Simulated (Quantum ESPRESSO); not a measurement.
A zone-centre phonon calculation of ZnS (F-43m, 2 atoms in the cell) with Quantum ESPRESSO.

Method: PBE, PseudoDojo standard norm-conserving (PBE) pseudopotentials (plane waves; Quantum ESPRESSO 7.5).

```yaml
crystal:
  lattice:
    - [0.00000, 2.71853, 2.71853]
    - [2.71853, 0.00000, 2.71853]
    - [2.71853, 2.71853, 0.00000]
  atoms:
    - { symbol: Zn, position: [0.00000, 0.00000, 0.00000] }
    - { symbol: S, position: [0.25000, 0.25000, 0.25000] }
```

Reference input (self-consistent single point, DFT, PBE, plane waves, PseudoDojo standard norm-conserving (PBE) pseudopotentials): ecutwfc = 85 Ry; occupations = smearing; smearing = fermi-dirac; degauss = 0.00147 Ry; potentials = {Zn: Zn.upf, S: S.upf}; K_POINTS = automatic 8 8 8 0 0 0; conv_thr = 1e-09 Ry. This run's input differs from it in these lines:

```diff
@@ -13,5 +13,4 @@
  ecutwfc = 85
- occupations = 'smearing'
- smearing = 'fermi-dirac'
- degauss = 0.00147
+ occupations = 'fixed'
+ nbnd = 19
 /
```

Step 2 (ph.x):

```fortran
phonons at the zone centre
&inputph
 prefix = 'scf'
 outdir = './tmp'
 tr2_ph = 1.0d-14
 fildyn = 'dyn.G'
 epsil = .true.
/
0.0 0.0 0.0
```

Step 3 (dynmat.x):

```fortran
&input
 fildyn = 'dyn.G'
 asr = 'crystal'
/
```

Output (repeated stretches shortened):

Output of step 1:

```
     Self-consistent Calculation

     iteration #  1     ecut=    85.00 Ry     beta= 0.70

     Threshold (ethr) on eigenvalues was too large:
     Diagonalizing with lowered threshold

     total energy              =    -440.17276502 Ry
     estimated scf accuracy    <       0.10049425 Ry

     iteration #  2     ecut=    85.00 Ry     beta= 0.70

     total energy              =    -440.20121118 Ry
     estimated scf accuracy    <       0.05062265 Ry

     iteration #  3     ecut=    85.00 Ry     beta= 0.70

     total energy              =    -440.21202715 Ry
     estimated scf accuracy    <       0.00050917 Ry

   [... 3 blocks of this kind left out ...]

     iteration #  7     ecut=    85.00 Ry     beta= 0.70

     total energy              =    -440.21216394 Ry
     estimated scf accuracy    <       0.00000003 Ry

     iteration #  8     ecut=    85.00 Ry     beta= 0.70
     End of self-consistent calculation

     highest occupied, lowest unoccupied level (ev):     7.0392    9.0734

!    total energy              =    -440.21216395 Ry
     estimated scf accuracy    <          3.2E-11 Ry

     convergence has been achieved in   8 iterations

     Forces acting on atoms (cartesian axes, Ry/au):

     atom    1 type  1   force =     0.00000000    0.00000000    0.00000000
     atom    2 type  2   force =     0.00000000   -0.00000000   -0.00000000

     Total force =     0.000000     Total SCF correction =     0.000000

          total   stress  (Ry/bohr**3)                   (kbar)     P=        2.34
   0.00001592   0.00000000   0.00000000            2.34        0.00        0.00
   0.00000000   0.00001592   0.00000000            0.00        2.34        0.00
   0.00000000   0.00000000   0.00001592            0.00        0.00        2.34

   JOB DONE.
```

Output of step 2:

```
     Reading xml data from directory:

     ./tmp/scf.save/

     G-vector sticks info
     --------------------
     sticks:   dense  smooth     PW     G-vecs:    dense   smooth      PW
     Sum        1237    1237    367                28763    28763    4621

     Reading collected, re-writing distributed wavefunctions in ./tmp/

     Number and degeneracy of irreps per q-point
       N         xq(1)         xq(2)         xq(3)   N irreps
       1   0.000000000   0.000000000   0.000000000       2
        3   3

     Calculation of q =    0.0000000   0.0000000   0.0000000

     phonons at the zone centre

     bravais-lattice index     =            0
     lattice parameter (alat)  =       7.2652  a.u.
     unit-cell volume          =     271.1606 (a.u.)^3
   [... lines left out ...]

     ./S.upf
     Pseudo is Norm-conserving + core correction, Zval =  6.0
     Using radial grid of 1148 points,  6 beta functions with:

     Mode symmetry, T_d (-43m)  point group:

     Electric field:
     Dielectric constant
     Born effective charges as d Force / d E

     Atomic displacements:
     There are    2 irreducible representations

     Representation     1      3 modes -  To be done

     Representation     2      3 modes -  To be done

     Alpha used in Ewald sum =   2.8000
     Electric Fields Calculation

      iter #   1   av.it.:   9.3
      thresh= 1.000E-02 alpha_mix =  0.700 |ddv_scf|^2 =  1.222E-07

      iter #   2   av.it.:  17.7
      thresh= 3.496E-05 alpha_mix =  0.700 |ddv_scf|^2 =  1.646E-08

   [... 3 blocks of this kind left out ...]

      iter #   6   av.it.:  17.9
      thresh= 5.713E-08 alpha_mix =  0.700 |ddv_scf|^2 =  4.273E-15

     End of electric fields calculation
          Dielectric constant in cartesian axis

          (       6.081338147       0.000000000      -0.000000000 )
          (       0.000000000       6.081338147      -0.000000000 )
          (       0.000000000       0.000000000       6.081338147 )

          Effective charges (d Force / dE) in cartesian axis without acoustic sum rule applied (asr)

           atom    1  Zn    Mean Z*:        2.02484
      Ex  (        2.02484       -0.00000        0.00000 )
      Ey  (       -0.00000        2.02484       -0.00000 )
      Ez  (        0.00000       -0.00000        2.02484 )
           atom    2  S     Mean Z*:       -2.03993
      Ex  (       -2.03993       -0.00000        0.00000 )
      Ey  (       -0.00000       -2.03993        0.00000 )
      Ez  (        0.00000        0.00000       -2.03993 )

          Effective charges Sum: Mean:       -0.01510
   [... lines left out ...]
     freq (    3) =       0.892958 [THz] =      29.785867 [cm-1]
     freq (    4) =       7.840176 [THz] =     261.520121 [cm-1]
     freq (    5) =       7.840176 [THz] =     261.520121 [cm-1]
     freq (    6) =       7.840176 [THz] =     261.520121 [cm-1]
 **************************************************************************

     Mode symmetry, T_d (-43m)  point group:

     freq (   1-   3) =         29.8  [cm-1]   --> T_2  G_15 P_4   I+R
     freq (   4-   6) =        261.5  [cm-1]   --> T_2  G_15 P_4   I+R
   JOB DONE.
```

Output of step 3:

```
     diagonalizing the dynamical matrix ...

 q =      0.00000000     0.00000000     0.00000000
 **************************************************************************
     freq (    1) =      -0.000000 [THz] =      -0.000003 [cm-1]
 ( -0.204232   0.000000    -0.596156   0.000000    -0.320760   0.000000   )
 ( -0.204232   0.000000    -0.596156   0.000000    -0.320760   0.000000   )
     freq (    2) =      -0.000000 [THz] =      -0.000000 [cm-1]
 (  0.676928   0.000000    -0.183588   0.000000    -0.089796   0.000000   )
 (  0.676928   0.000000    -0.183588   0.000000    -0.089796   0.000000   )
     freq (    3) =       0.000000 [THz] =       0.000005 [cm-1]
 ( -0.007574   0.000000    -0.333006   0.000000     0.623738   0.000000   )
 ( -0.007574   0.000000    -0.333006   0.000000     0.623738   0.000000   )
     freq (    4) =       7.846288 [THz] =     261.724012 [cm-1]
 ( -0.440279   0.000000    -0.000000   0.000000    -0.000000   0.000000   )
 (  0.897861   0.000000    -0.000000   0.000000    -0.000000   0.000000   )
     freq (    5) =       7.846288 [THz] =     261.724012 [cm-1]
 (  0.000000   0.000000     0.440279   0.000000     0.000000   0.000000   )

     Polarizability (A^3 units)
     multiply by 0.371226 for Clausius-Mossotti correction
        16.247937    0.000000    0.000000
         0.000000   16.247937    0.000000
        -0.000000   -0.000000   16.247937

     IR activities are in (D/A)^2/amu units

# mode   [cm-1]    [THz]      IR
    1     -0.00   -0.0000    0.0000
    2     -0.00   -0.0000    0.0000
    3      0.00    0.0000    0.0000
    4    261.72    7.8463    4.4301
    5    261.72    7.8463    4.4301
    6    261.72    7.8463    4.4301

   JOB DONE.
```

The run converged in 8 iterations.  The full log also holds: “c_bands:  1 eigenvalues not converged”.

Summary of the result:
Free energy E − TS: -5989.3916 eV
Top of the valence band (on the code's own zero): 7.04 eV
Gap on the k-point mesh: 2.03 eV
Pressure: 0.23 GPa
Zone-centre frequencies (cm⁻¹; negative means imaginary): 0, 0, 0, 262, 262, 262
ε∞ at this k-point mesh, which may be far from converged in small-gap cells (xx, yy, zz): 6.08, 6.08, 6.08
Born charges at this mesh (mean of the diagonal, e): Zn 2.03, S -2.03

The starting cell has typed, rounded lattice constants, without a prior relaxation at this level. Its lattice was rescaled by up to half a per cent. The frequencies listed for the zone centre hold no LO-TO term.
